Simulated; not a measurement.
**Energy of hypothetical CdSe in the h-BN structure (space group No. 194) less that of wurtzite CdSe, by level of theory**

No measured value is used here.

```json
[
 {"level (code)": "PBE", "value (meV/atom)": "?"},
 {"level (code)": "PBEsol", "value (meV/atom)": "93"},
 {"level (code)": "PBE-D3(BJ)", "value (meV/atom)": "90"}
]
```

Q: Complete the blanks.

A: 
- PBE, value (meV/atom): 104

Each level is taken at its own relaxed cell. The program's density-functional and Hartree–Fock values are scalar-relativistic unless marked +SOC, with PAW data made under PBE.
